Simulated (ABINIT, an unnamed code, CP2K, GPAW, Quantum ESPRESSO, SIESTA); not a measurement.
**Code comparison for K (Im-3m, 1 atom in the cell)**

Self-consistent single point.

```xyz
1
Lattice="-2.6400 2.6400 2.6400 2.6400 -2.6400 2.6400 2.6400 2.6400 -2.6400" Properties=species:S:1:pos:R:3 pbc="T T T"
K      0.0000     0.0000     0.0000
```

Shared settings, as the unnamed code writes them: kpoints.mp_grid.grid = 9 9 9; scf.occupations.method = gaussian; scf.occupations.width = 0.136 eV. Potentials and cutoffs stand in the table.

```csv
code,model,pressure (GPa),cutoff
SIESTA,"LDA PW92, numerical atomic orbitals DZP, PseudoDojo LDA standard norm-conserving potentials (rewritten from UPF to PSML)",-0.40,grid 350 Ry
unnamed code,"LDA (PW92), default PAW files made with PBE",-0.48,default
CP2K,"LDA (Pade form), GPW, DZVP-MOLOPT-PBE-GTH basis, GTH-PBE potentials (POTENTIAL_UZH)",-0.38,grid 500 Ry
ABINIT,"LDA (PW92), PAW (JTH v2.0 LDA PAW)",-0.49,571 eV
Quantum ESPRESSO,"LDA (PZ), GBRV 1.5 ultrasoft (LDA) pseudopotentials",-1.04,40 Ry
GPAW,"LDA (Perdew-Wang 92), GPAW PAW datasets LDA (gpaw-data 1.0.1)",-0.52,550 eV
```

The spread over the programs that give each value: pressure within 0.66 GPa. Most of it comes from the Quantum ESPRESSO row (-1.04 GPa); the other five lie between -0.52 and -0.38 GPa. That row's potential and 40 Ry cutoff weren't tested for convergence of the pressure here, so the outlier shouldn't be read as a difference between the programs themselves.

SIESTA and CP2K use small atom-centred bases, whose incompleteness enters pressures, forces and empty levels differently from a plane-wave cutoff. The unnamed code's pressure is given at a fixed set of plane waves, as the other plane-wave codes print theirs. The same LDA comes in different parametrisations, which differ slightly.

The starting cell has typed, rounded lattice constants, without a prior relaxation at this level.

Left out of this page: Elk and FLEUR (not drawn, or without a comparable value).

Keys are those of the unnamed code.
